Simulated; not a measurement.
**What biaxial strain +1.20 %, plane normal [001], relaxed out of plane does to CsSnI3**

Start from CsSnI$_{3}$ in the cubic perovskite structure (space group Pm-3m, No. 221; a = 6.271 Å). Axes: x, y, z lie along the cube axes.

Perturbation: biaxial strain +1.20 %, plane normal [001], relaxed out of plane (Cartesian); in-plane vectors clamped, the third vector and the atoms free.

All numbers come from PBE, PAW, 420 eV (no spin-orbit coupling). Γ-centred 6×6×6 mesh, Fermi–Dirac width 0.05 eV.

| quantity | base | changed | shift |
|---|---|---|---|
| volume per atom | 49.33 Å³ | 50.49 Å³ | +1.16 Å³ |
| space group | Pm-3m (No. 221) | P4/mmm (No. 123) | – |
| shortest interatomic distance | 3.136 Å | 3.134 Å | -0.002 Å |
| energy relative to the base (free energy F) | 0 meV/atom | +1.0 meV/atom | +1.0 meV/atom |
| pressure (mean of the normal stresses, compression positive) | 0.11 GPa | -0.24 GPa | -0.35 GPa |
| band gap | 0.45 eV | 0.52 eV | +0.07 eV |
| gap character | – | direct at A | – |
| hole mass | 0.048 mₑ (at R) | 0.059 mₑ (at R) | – |
| out-of-plane strain | – | -0.05 % | – |
| ratio −ε⊥/ε∥ | – | 0.04 | – |
| mean in-plane stress (compression positive) | – | -0.4 GPa | – |

Final structure (turned so that z lies along the plane normal):

```xyz
5
Lattice="6.3466 0.0000 0.0000 0.0000 6.3466 0.0000 0.0000 0.0000 6.2681" Properties=species:S:1:pos:R:3 pbc="T T T"
Cs     0.0000     0.0000     0.0000
Sn     3.1733     3.1733     3.1340
I      3.1733     0.0000     3.1340
I      0.0000     3.1733     3.1340
I      3.1733     3.1733     0.0000
```

Cost of the whole job for the changed cell (relaxation, final SCF and bands): about 2.1 core-minutes (a rough figure).

Spin-orbit coupling, missing from the scalar runs, can matter with I. Masses are band curvatures over ±0.01 Å⁻¹ around the edge. Stability against distortions was not tested. Many cubic perovskites are stable only at high temperature; tilts and polar distortions were not tested. Labels are those of the standard path for the cell's own space group.
